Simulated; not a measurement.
DFT, PBE, plane waves, the program's default PAW files: cubic perovskite SrTiO3, atoms displaced (Sr8Ti8O24), 40 atoms. Basis and mesh were picked for this test and aren't claimed converged.

- cell = 7.81, 7.81, 7.81 Å; 90, 90, 90°
- distance to the nearest atom = 1.87 to 2.71 Å
- task = single point
- k mesh = 2×2×2
- hamiltonian.xc = pbe
- kind of files = paw
- scf.occupations.method = fixed
- scf.initial_density.chi_scale = 0
- scf.initial_density.normalization = cell
- output.forces = true
- memory maximum (--max-ram) = 200GiB
- accuracy = medium (default)
- basis.precision = auto (default)
- basis.xc_grid = 2 (default)
- scf.eigensolver.kind = auto (default)
- scf.mixing.algorithm = auto (default)
- scf.mixing.preconditioner = auto (default)
- scf.convergence.dr2_threshold = 4.7638e-07 (default)
- scf.lower_state_search = light (default)
- k-points after symmetry = 8
- bands at the start = 200
- electrons = 320
- plane waves at Γ = 9315
- cutoff (eV) = 420
- FFT grid = 54×54×54
- symmetry operations = 1

It runs on a single node (Arm Neoverse V2, 96 cores on 1 socket, no SMT, 1 L3 cache group).

Run on 16 threads, it takes 4.3 s from launch to exit:

```bash
OMP_NUM_THREADS=16 DFT_TIMINGS=1 dft run --backend cpu --threads 16 --max-ram 200GiB --events-out run.ndjson --runs-dir run.runs --progress --plain run.yaml
```

From its output:

```
precision: basis.precision auto
Crystal: 40 atoms, lattice volume = 476.380 Å³
Basis set: ecut = 420 eV, 9315 PW (Γ), exchange–correlation on 108×108×108 points (8 copies of the dense FFT grid, shifted against one another)
Bands: 200, of which v1, the nominal top of the filled ones, is band 160 counted from 1 (159 counted from 0)
Symmetry: 1 space group operations
k-points: 8
Initial density: superposition of atomic densities (chi_scale 0, normalization cell)
Initial wavefunctions: pseudopotential atomic-orbital guess
Eigensolver: davidson (7 slots)
Real-arithmetic eigensolve: used at every k-point from the start
Memory: 4.20 GiB modelled of 181.82 GiB budget (scf loop, 2 %)
Memory: 1.27 GiB modelled of 181.82 GiB budget (cold-start seed, 1 %)
Memory: 2.28 GiB modelled of 181.82 GiB budget (energy derivatives, 1 %)
all-band conjugate gradients solve this SCF's bands
preconditioner: auto → Resta
...
── phase timings ───────────────────────
phase                  total
diag                  3.395s
density               0.229s
forces                0.183s
potential             0.110s
complement_search     0.098s
mixing                0.023s
xc_out                0.006s
paw_out               0.003s
energy_assemble       0.001s
energy                0.001s
fermi                 0.000s
hubbard               0.000s
work_function         0.000s
efg                   0.000s
charged_cell          0.000s
Σ                     4.048s
```

Each time is the median wall time of two to five repeats, run one at a time on the otherwise empty machine; start-up is included. Unless noted, each process is bound to its own block of adjacent cores. The build: release build for Arm (Neoverse V2), one process with threads; another build can shift the numbers. Scratch files lie in a memory file system.

Question: What holds this run back, and which change relieves it on the same cores with the result kept within 1.0 meV/atom in energy, 10 meV/Å in forces (largest component)?

Answer: The largest part is band solves (diag), 79 % of the time from launch to exit. The iterations made 36966 applications of H to a band, on 8 k-points in 7 slots. One change that relieves it (others may too): going from scf.initial_density.chi_scale = 0, scf.initial_density.normalization = cell to scf.initial_density.chi_scale = not set, scf.initial_density.normalization = not set, the fastest of the measured ones that keep the result: 4.3 s to 3.0 s (1.4× as fast). The largest move is in band solves (diag): 3.4 s to 2.2 s. The band solves carry the change: the iterations make 36966 against 24291 applications of H to a band, at 0.092 against 0.091 ms of diag time each. SCF iterations go from 13 to 7; applications of H to a band go from 37302 to 24645. These two results differ by: energy under 0.001 meV/atom, forces (largest component) 0.19 meV/Å. Others tried: scf.initial_density.chi_scale = 0.1, scf.initial_density.normalization = not set (4.0 s); scf.initial_density.chi_scale = not set, kpoints.initial_grid = auto, scf.initial_density.normalization = not set (4.1 s).

Keys are those of the program.
